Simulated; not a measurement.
```xyz
32
Lattice="-5.7204 5.7224 5.7213 5.7196 -5.7183 5.7164 5.7214 5.7192 -5.7172" Properties=species:S:1:pos:R:3 pbc="T T T"
Ge     5.7139     2.8617    -2.8612
Ge     5.7382     0.0392     0.0317
Ge     5.7547    -2.8307     2.8973
Ge     2.8359     5.7394    -2.8221
Ge     0.0081    -0.0022    -0.0019
Si     2.8293     2.8928    -0.0262
Ge     2.8618     0.0034     2.8456
Ge     5.7341     2.8392     2.8176
Ge     2.8295    -2.8840     5.7489
Ge     0.0304     5.6772    -0.0168
Ge    -0.0229     2.8372     2.8832
Ge     2.8643     5.7088     2.8543
Ge    -0.0378     0.0252     5.6918
Ge     2.8702     2.8633     5.7195
Ge    -2.8563     5.7292     2.8641
Ge    -2.8247     2.8410     5.6980
Ge     1.4202    -1.4239     4.2899
Si     7.1572     1.4196     1.4508
Si     1.4646     4.2798    -1.4086
Si    -1.4419     1.4247     4.2781
Ge     1.4459     1.4639     1.4034
Ge     4.2626     4.2675     1.3884
Ge     4.3090     1.4167     4.2799
Ge    -4.2859     4.2774     4.2767
Ge    -1.4321     4.2796     1.4377
Ge     1.4358     7.1419     1.4225
Ge     1.4186     4.2974     4.2998
Ge     4.2886    -4.2881     4.2921
Ge     1.4193     1.4375     7.1491
Ge     4.2816     4.3083    -4.2742
Ge     4.2627     1.4660    -1.3984
Ge     4.3114    -1.4289     1.4352
```

The mixing enthalpy is taken against the end members in the diamond type, relaxed in the same cell and mesh.

Calculation: PBE (plane waves to 420 eV, PAW). Scalar-relativistic, without spin–orbit coupling; PBE gaps are too small against experiment. Its k-point mesh 3×3×3, Fermi–Dirac width 0.01 eV.

**Question.** Give the composition and order of this alloy cell, and its volume, bond lengths, mixing enthalpy and gap.

**Answer.** A 32-atom cell of (Si,Ge) started in the diamond structure, site fractions Si 0.125, Ge 0.875, short-range order 0.00 among the nearest mixed sites (0 is random, a negative value favours unlike neighbours), space group P1 at the end.
The volume per atom is 23.39 Å³. The Ge–Ge bonds (within 1.22 times the sum of covalent radii) comes out as 2.489 Å on average, from 2.478 to 2.502 (49). The Ge–Si bonds (within 1.22 times the sum of covalent radii) is 2.441 Å on average, from 2.431 to 2.451 (14). The Si–Si bonds (within 1.22 times the sum of covalent radii) is 2.387 Å on average, from 2.387 to 2.387 (1) and the mixing enthalpy per site of the mixed sublattice is 8 meV. The departure of the mean lattice parameter from Vegard's line is under 0.15 %, inside the noise of the relaxations and the PBE gap over the mesh and listed points off it comes out as closed or nearly so.
